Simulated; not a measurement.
A 65-atom cell of F interstitial started as a split pair with F in rock-salt LiF, charge +1, off equilibrium (a step of a relaxation). Calculation: PBE, PAW (plane waves to 420 eV). 2×2×2 shifted k-points, no spin polarisation. The relaxation began from the geometry relaxed at the charge before, with small random moves. Other starts of this defect can end lower.

```
65
Lattice="8.136 0.000 0.000 0.000 8.136 0.000 0.000 0.000 8.136" Properties=species:S:1:pos:R:3 pbc="T T T"
Li    -0.058    -0.055    -0.182
Li    -0.063     2.225     2.105
Li     2.218    -0.062     2.094
Li     2.059     2.065    -0.019
F     -0.003     2.130    -0.102
F      2.126    -0.002    -0.085
F      2.127     2.122     2.040
Li     0.065     0.060     4.256
Li     0.003     2.080     6.083
Li     2.076     0.011     6.075
Li     2.071     2.071     4.082
F      0.001     0.003     6.105
F     -0.001     2.028     4.061
F      2.018    -0.005     4.052
F      2.039     2.040     6.093
Li     0.007     4.101    -0.037
Li     0.064     5.920     1.976
Li     2.076     4.101     2.030
Li     2.077     6.098    -0.035
F     -0.001     4.077     2.036
F      0.001     6.116     0.020
F      2.040     4.089    -0.001
F      2.024     6.124     2.033
Li    -0.005     4.044     4.110
Li    -0.006     6.069     6.135
Li     2.054     4.061     6.117
Li     2.045     6.074     4.112
F      0.000     4.070     6.105
F      0.001     6.024     4.154
F      2.037     4.072     4.072
F      2.036     6.104     6.105
Li     4.099     0.012    -0.040
Li     4.092     2.077     2.032
Li     5.921     0.066     1.967
Li     6.093     2.072    -0.033
F      4.068     0.005     2.037
F      4.079     2.036     0.001
F      6.122     0.012     0.016
F      6.114     2.017     2.038
Li     4.045    -0.004     4.110
Li     4.058     2.057     6.117
Li     6.062     0.000     6.124
Li     6.060     2.046     4.108
F      4.073     0.003     6.101
F      4.069     2.038     4.070
F      6.017     0.009     4.172
F      6.105     2.038     6.103
Li     4.058     4.060    -0.016
Li     4.041     6.069     2.045
Li     6.062     4.047     2.042
Li     6.061     6.070    -0.005
F      4.069     4.074     2.037
F      4.069     6.103     0.000
F      6.102     4.074     0.001
F      6.021     6.019     2.031
Li     4.080     4.085     4.090
Li     4.082     6.087     6.092
Li     6.083     4.082     6.094
Li     6.081     6.079     4.098
F      4.068     4.073     6.105
F      4.058     6.103     4.074
F      6.101     4.060     4.071
F      6.099     6.104     6.117
F     -0.459    -0.479     2.512
F      0.469     0.477     1.539
```

Q: Which atoms (counted from 1) feel the largest forces, and how much energy is released by the end of this relaxation?

A: 
| atom | Fx | Fy | Fz | size (eV/Å) |
|---|---|---|---|---|
| F64 | -0.40 | -0.30 | 0.36 | 0.61 |
| F65 | 0.36 | 0.41 | -0.27 | 0.61 |
| Li1 | 0.01 | -0.01 | -0.26 | 0.26 |
| F5 | 0.05 | -0.13 | 0.21 | 0.25 |
| F46 | 0.13 | -0.05 | -0.20 | 0.24 |
Relaxation lowers the energy by 0.051 eV.
